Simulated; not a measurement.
Response to strain in CsSnI3

Take CsSnI₃ in the cubic perovskite structure (space group Pm-3m, No. 221) as the base.

```
CsSnI3
1.0
    6.27131     0.00000     0.00000
    0.00000     6.27131     0.00000
    0.00000     0.00000     6.27131
Cs Sn I
1 1 3
Direct
  0.00000   0.00000   0.00000
  0.50000   0.50000   0.50000
  0.50000   0.00000   0.50000
  0.00000   0.50000   0.50000
  0.50000   0.50000   0.00000
```

Cartesian axes are those of the cell as printed.

Strains are applied to the cell and any free atomic positions relax.

Method: PBE, PAW, 420 eV (no spin-orbit coupling).

Notes on the quantities. energy relative to the base: free energy F.

```
case                         energy relative to the base  band gap  volume per atom
---------------------------  ---------------------------  --------  ---------------
base                                          0 meV/atom   0.45 eV         49.33 Å³
tensor shear ε_xy = +0.33 %                 0.0 meV/atom   0.45 eV         49.33 Å³
tensor shear ε_xy = +2.00 %                +1.1 meV/atom   0.42 eV         49.31 Å³
tensor shear ε_xy = +0.67 %                +0.1 meV/atom         …         49.33 Å³
tensor shear ε_xy = +1.67 %                            …   0.42 eV         49.32 Å³
tensor shear ε_xy = +1.33 %                +0.5 meV/atom   0.43 eV         49.32 Å³
tensor shear ε_xy = +1.00 %                +0.3 meV/atom   0.43 eV         49.32 Å³
```

**Question.** Some entries are withheld; estimate them.

**Answer.** 
- tensor shear ε_xy = +0.67 %, band gap: 0.44 eV
- tensor shear ε_xy = +1.67 %, energy relative to the base: +0.8 meV/atom

Spin-orbit coupling, missing from the scalar runs, can matter with I. No phonon test of stability was made. Many cubic perovskites are stable only at high temperature; tilts and polar distortions were not tested.
